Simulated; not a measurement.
We look at the energy of configuration A over configuration B. The value is E(A) − E(B).

Cell A: a slab of SiC (3C, zinc blende, F-43m) cut along (111), 89 atoms, hexagonal cell of 9.29 Å (74.7 Å²), symmetry P3m1, 10.8 Å thick under 16 Å of vacuum, in-plane vectors held at the crystal's; planes from bottom to top: H9 | C9 | Si9 | C9 | Si9 | C9 | Si9 | C9 | Si9 | H8, its two faces unlike (dipole correction applied); added, foreign or displaced atoms, above the top plane and below the bottom plane: nine times H bound to 1 C at 1.11 Å; eight times H bound to 1 Si at 1.50 Å; spin state with PBE: net moment 1.0 μB a cell, k-point mesh 3×3×1.
```
CELL_PARAMETERS angstrom
      9.29033     0.00000     0.00000
     -4.64517     8.04566     0.00000
      0.00000     0.00000    26.81924
ATOMIC_POSITIONS crystal
  H  0.00001 0.00003 0.29944
  C  0.00000 0.00001 0.34068
  Si 0.11111 0.22222 0.36290
  C  0.11111 0.22222 0.43359
  Si 0.22225 0.11108 0.45716
  C  0.22224 0.11109 0.52790
  Si 0.99997 0.99995 0.55127
  C  0.99935 0.99869 0.62209
  Si 0.11111 0.22222 0.64356
  H  0.00001 0.33332 0.29944
  C  0.00000 0.33333 0.34068
  Si 0.11114 0.55559 0.36288
  C  0.11114 0.55559 0.43356
  Si 0.22225 0.44450 0.45716
  C  0.22224 0.44449 0.52790
  Si 0.99997 0.33336 0.55127
  C  0.99935 0.33399 0.62209
  Si 0.11115 0.55583 0.64540
  H  0.11095 0.55541 0.70133
  H  0.00039 0.66686 0.29937
  C  0.00008 0.66671 0.34061
  Si 0.11114 0.88889 0.36288
  C  0.11114 0.88888 0.43356
  Si 0.22224 0.77779 0.45720
  C  0.22226 0.77779 0.52792
  Si 0.00001 0.66667 0.55142
  C  0.00001 0.66667 0.62217
  Si 0.11115 0.88865 0.64540
  H  0.11095 0.88888 0.70133
  H  0.33339 0.99995 0.29942
  C  0.33335 0.99999 0.34066
  Si 0.44445 0.22219 0.36288
  C  0.44445 0.22219 0.43356
  Si 0.55555 0.11109 0.45720
  C  0.55554 0.11108 0.52792
  Si 0.33335 0.99998 0.55151
  C  0.33329 0.00004 0.62226
  Si 0.44468 0.22219 0.64540
  H  0.44446 0.22238 0.70133
  H  0.33330 0.33332 0.29944
  C  0.33333 0.33333 0.34068
  Si 0.44445 0.55559 0.36288
  C  0.44445 0.55559 0.43356
  Si 0.55569 0.44451 0.45707
  C  0.55579 0.44456 0.52775
  Si 0.33338 0.33336 0.55127
  C  0.33464 0.33399 0.62209
  Si 0.44468 0.55583 0.64540
  H  0.44446 0.55541 0.70133
  H  0.33339 0.66677 0.29942
  C  0.33335 0.66669 0.34066
  Si 0.44444 0.88889 0.36290
  C  0.44444 0.88889 0.43358
  Si 0.55555 0.77779 0.45720
  C  0.55554 0.77779 0.52792
  Si 0.33335 0.66670 0.55151
  C  0.33329 0.66658 0.62226
  Si 0.44444 0.88889 0.64531
  H  0.44444 0.88889 0.70125
  H  0.66656 0.99995 0.29942
  C  0.66664 0.99999 0.34066
  Si 0.77775 0.22219 0.36288
  C  0.77774 0.22219 0.43356
  Si 0.88883 0.11108 0.45716
  C  0.88885 0.11109 0.52790
  Si 0.66663 0.99998 0.55151
  C  0.66675 0.00004 0.62226
  Si 0.77751 0.22219 0.64540
  H  0.77792 0.22238 0.70133
  H  0.66647 0.33294 0.29937
  C  0.66663 0.33326 0.34061
  Si 0.77778 0.55556 0.36275
  C  0.77778 0.55556 0.43338
  Si 0.88882 0.44451 0.45707
  C  0.88877 0.44456 0.52775
  Si 0.66666 0.33332 0.55142
  C  0.66666 0.33333 0.62217
  Si 0.77778 0.55556 0.64528
  H  0.77778 0.55556 0.70122
  H  0.66647 0.66686 0.29937
  C  0.66663 0.66671 0.34061
  Si 0.77775 0.88889 0.36288
  C  0.77774 0.88888 0.43356
  Si 0.88882 0.77764 0.45707
  C  0.88877 0.77754 0.52775
  Si 0.66666 0.66667 0.55142
  C  0.66666 0.66667 0.62217
  Si 0.77751 0.88865 0.64540
  H  0.77792 0.88888 0.70133
```

Cell B: a slab of composition C36H17Si36 built on SiC (3C, zinc blende, F-43m) (111), with all Si and C atoms on that crystal's sites but stacked the other way up from cell A (Si face at the bottom, C face on top), 89 atoms, hexagonal cell of 9.29 Å (74.7 Å²), symmetry P3m1, 10.8 Å thick under 16 Å of vacuum, in-plane vectors held at the crystal's; planes from bottom to top: H9 | Si9 | C9 | Si9 | C9 | Si9 | C9 | Si9C9 | H8, its two faces unlike (dipole correction applied); foreign atoms: nine times H bound to 1 Si at 1.50 Å; eight times H bound to 1 C at 1.11 Å; spin state with PBE: net moment 1.0 μB a cell, k-point mesh 3×3×1.
```xyz
89
Lattice="9.2903 0.0000 0.0000 -4.6452 8.0457 0.0000 0.0000 0.0000 26.8192" Properties=species:S:1:pos:R:3 pbc="T T T"
H      0.0000     0.0007     8.0155
Si     0.0000     0.0000     9.5160
C      0.0000     1.7879    10.1348
Si     0.0000     1.7879    12.0320
C      1.5488     0.8937    12.6625
Si     1.5489     0.8937    14.5603
C      0.0000    -0.0068    15.1822
Si     0.0000    -0.0095    17.0948
C      0.0000     1.7879    17.5207
H     -1.5478     2.6815     8.0155
Si    -1.5484     2.6819     9.5160
C     -1.5484     4.4701    10.1341
Si    -1.5485     4.4702    12.0309
C      0.0000     3.5763    12.6625
Si     0.0000     3.5764    14.5603
C     -1.5543     2.6853    15.1822
Si    -1.5566     2.6866    17.0948
C     -1.5491     4.4725    17.6885
H     -1.5505     4.4726    18.7942
H     -3.0946     5.3651     8.0133
Si    -3.0962     5.3641     9.5138
C     -3.0965     7.1515    10.1341
Si    -3.0965     7.1514    12.0309
C     -1.5484     6.2577    12.6643
Si    -1.5484     6.2577    14.5611
C     -3.0971     5.3636    15.1931
Si    -3.0971     5.3636    17.0894
C     -3.0948     7.1497    17.6885
H     -3.0954     7.1485    18.7942
H      3.0980    -0.0007     8.0154
Si     3.0971    -0.0002     9.5158
C      3.0971     1.7878    10.1341
Si     3.0972     1.7878    12.0309
C      4.6452     0.8940    12.6643
Si     4.6452     0.8940    14.5611
C      3.0965     0.0002    15.1948
Si     3.0963     0.0003    17.0909
C      3.0995     1.7872    17.6885
H      3.1003     1.7884    18.7942
H      1.5478     2.6815     8.0155
Si     1.5484     2.6819     9.5160
C      1.5484     4.4701    10.1341
Si     1.5485     4.4702    12.0309
C      3.0980     3.5765    12.6599
Si     3.1012     3.5784    14.5564
C      1.5543     2.6853    15.1822
Si     1.5566     2.6866    17.0948
C      1.5491     4.4725    17.6885
H      1.5505     4.4726    18.7942
H      0.0000     5.3652     8.0154
Si     0.0000     5.3641     9.5158
C      0.0000     7.1517    10.1356
Si     0.0000     7.1517    12.0324
C      1.5484     6.2577    12.6643
Si     1.5484     6.2577    14.5611
C      0.0000     5.3634    15.1948
Si     0.0000     5.3632    17.0909
C      0.0000     7.1517    17.6854
H      0.0000     7.1517    18.7918
H      6.1923    -0.0007     8.0154
Si     6.1933    -0.0002     9.5158
C      6.1932     1.7878    10.1341
Si     6.1931     1.7878    12.0309
C      7.7416     0.8937    12.6625
Si     7.7414     0.8937    14.5603
C      6.1938     0.0002    15.1948
Si     6.1940     0.0003    17.0909
C      6.1909     1.7872    17.6885
H      6.1901     1.7884    18.7942
H      4.6452     2.6793     8.0133
Si     4.6452     2.6812     9.5138
C      4.6452     4.4698    10.1306
Si     4.6452     4.4698    12.0267
C      6.1923     3.5765    12.6599
Si     6.1891     3.5784    14.5564
C      4.6452     2.6823    15.1931
Si     4.6452     2.6823    17.0894
C      4.6452     4.4698    17.6841
H      4.6452     4.4698    18.7902
H      3.0946     5.3651     8.0133
Si     3.0962     5.3641     9.5138
C      3.0965     7.1515    10.1341
Si     3.0965     7.1514    12.0309
C      4.6452     6.2563    12.6599
Si     4.6452     6.2526    14.5564
C      3.0971     5.3636    15.1931
Si     3.0971     5.3636    17.0894
C      3.0948     7.1497    17.6885
H      3.0954     7.1485    18.7942
```

Plane-wave PAW calculations with the program, its PAW set soft_1, cutoff 420 eV, 500 eV for r2SCAN. The structures are at rest with PBE, within the held lattices; other levels are single points on them. HSE06 runs on coarser k-point meshes, mended by the PBE difference between the two meshes. Neutral cells; Fermi-Dirac smearing of at most 0.05 eV in the solids, energies taken to zero width. The lattices are those relaxed with PBE or held as stated, so at other levels the solids can be strained, which adds to the spread. Larger cells are relaxed from a start prepared with the learned potential CHGNet, on a coarser mesh till forces fall under 0.03 eV/Å, which some starts already meet. A dispersion term (D3(BJ), or D4 for r2SCAN) was computed beside these levels and is taken off wherever the name lacks it. Nuclei at rest; no vibrational terms. No structure search was made; lower ones may exist. No search over spin orders was made beyond those shown. No correction for cell size. Cell A has symmetry P3m1 and got no random move, so less symmetric positions, which may lie lower, weren't tried. Cell B has symmetry P3m1 and got no random move, so less symmetric positions, which may lie lower, weren't tried.

### Question
Estimate the value that r2SCAN returns for this input.

### Answer
-0.47 eV for A less B, so A lies lower.

### Question
What do the other levels give, and how wide is the spread?

### Answer
```
Method  value (eV)  less r2SCAN
------  ----------  -----------
PBE          -0.58        -0.11
HSE06        -0.56        -0.09
```

The levels span 0.11 eV, from PBE (-0.58) to r2SCAN (-0.47).
